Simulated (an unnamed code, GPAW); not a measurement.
An unnamed-code input for a self-consistent single point of W3N4 (Pm-3m, 7 atoms in the cell) (DFT, LDA (PW92), plane waves, PAW files made with PBE):

Unnamed-code input:
```yaml
crystal:
  lattice:
    - [4.201121, 0.000000, 0.000000]
    - [0.000000, 4.201121, 0.000000]
    - [0.000000, 0.000000, 4.201121]
  atoms:
    - { symbol: W, position_ang: [0.000000, 2.100560, 2.100560] }
    - { symbol: W, position_ang: [2.100560, 0.000000, 2.100560] }
    - { symbol: W, position_ang: [2.100560, 2.100560, 0.000000] }
    - { symbol: N, position_ang: [2.100560, 2.100560, 2.100560] }
    - { symbol: N, position_ang: [0.000000, 2.100560, 0.000000] }
    - { symbol: N, position_ang: [2.100560, 0.000000, 0.000000] }
    - { symbol: N, position_ang: [0.000000, 0.000000, 2.100560] }
kpoints:
  mp_grid:
    grid: [9, 9, 9]
hamiltonian:
  xc: lda
  pseudopotentials:
    paw: { folder: ./paw }
    kind: paw
scf:
  occupations:
    method: gaussian
    width: 0.0073 Ry
output:
  forces: true
  eigenvalues: true
  stress: true
```

Q: Give the GPAW input for the same structure, mesh, smearing and functional.

A: This is the input that was run; spellings and numerical settings could be chosen otherwise.

```python
from ase import Atoms
from ase.units import GPa
from gpaw import GPAW

atoms = Atoms(['W', 'W', 'W', 'N', 'N', 'N', 'N'],
              cell=[[4.201121, 0.000000, 0.000000],
                    [0.000000, 4.201121, 0.000000],
                    [0.000000, 0.000000, 4.201121]],
              positions=[[0.000000, 2.100560, 2.100560],
                         [2.100560, 0.000000, 2.100560],
                         [2.100560, 2.100560, 0.000000],
                         [2.100560, 2.100560, 2.100560],
                         [0.000000, 2.100560, 0.000000],
                         [2.100560, 0.000000, 0.000000],
                         [0.000000, 0.000000, 2.100560]],
              pbc=True)

calc = GPAW(mode={'name': 'pw', 'ecut': 950},
            xc='LDA',
            kpts=(9, 9, 9),
            occupations={'name': 'methfessel-paxton', 'width': 0.1, 'order': 0},
            nbands=-15,
            convergence={'forces': 0.001},
            symmetry={'symmorphic': False, 'tolerance': 0.0005},
            maxiter=150,
            txt='-')

atoms.calc = calc

energy = atoms.get_potential_energy()
print('Energy (eV):', round(energy, 6))
forces = atoms.get_forces()
print('Forces (eV/Ang):')
print(forces.round(5))
stress = atoms.get_stress()
print('Stress (GPa, Voigt):', (stress / GPa).round(4))
```

Basis settings and potentials, where a program has them, do not carry over. This input uses DFT LDA (Perdew-Wang 92), plane waves, GPAW PAW datasets LDA (gpaw-data 1.0.1). LDA parametrisations can differ slightly between programs. The width in Ry is rounded to four decimals.

The starting cell comes from a database of computed structures (which also holds hypothetical and non-ambient phases and stackings), without a prior relaxation at this level. Its lattice was rescaled by a random factor within 2.5 % of one.
